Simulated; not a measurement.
Start from RbBr in the rock salt structure (space group Fm-3m, No. 225; a = 6.8433 Å). Axes: x, y, z lie along the cube axes.

One thing is altered: biaxial strain +1.25 %, plane normal [111], relaxed out of plane (Cartesian); in-plane vectors clamped, the third vector and the atoms free.

Level of theory: PBEsol (PAW, no SOC).

### Question
Give the band edges at the high-symmetry points of the new zone, measured from its valence-band maximum.

### Answer
```tsv
point	valence edge (eV)	conduction edge (eV)
Γ	0.00	4.17
T	-0.42	6.64
H₂	-0.37	6.94
H₀	-0.37	6.94
L	-0.35	6.63
S₀	-0.27	6.16
S₂	-0.27	6.16
F	-0.17	5.48
```

The gap is 4.17 eV, direct at Γ.

No phonon test of stability was made. Labels are those of the standard path for the cell's own space group.
